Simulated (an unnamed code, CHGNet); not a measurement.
# Equilibrium lattice constant a of MoN (P6₃/mmc, No. 194, 8 atoms in the cell; start mp-1078389; a measured phase of this formula has another space group) at several levels of theory

No measured value is used here.

Put these levels in order of the equilibrium lattice constant a that they give for MoN (P6₃/mmc, No. 194, 8 atoms in the cell; start mp-1078389; a measured phase of this formula has another space group), smallest first: CHGNet 0.3.0, LDA (unnamed code), PBE (unnamed code), PBE-D3(BJ) (unnamed code).

LDA (2.818 Å), PBE-D3(BJ) (2.836 Å), PBE (2.859 Å), CHGNet 0.3.0 (2.879 Å)

The crystal itself was run without spin with PBE, LDA, PBE-D3(BJ); a magnetic state was not tried in these runs. PBE, LDA, CHGNet 0.3.0, PBE-D3(BJ): the relaxation could not lower the start's symmetry, so the cell can be a saddle point above a distorted one. The unnamed code's density-functional and Hartree–Fock values are scalar-relativistic unless marked +SOC, with PAW data made under PBE.

Machine-learned potentials (CHGNet 0.3.0) are trained on DFT data: a solid inside that data is no test of them.

A start named mp-… is a Materials Project structure, which need not be a measured phase.
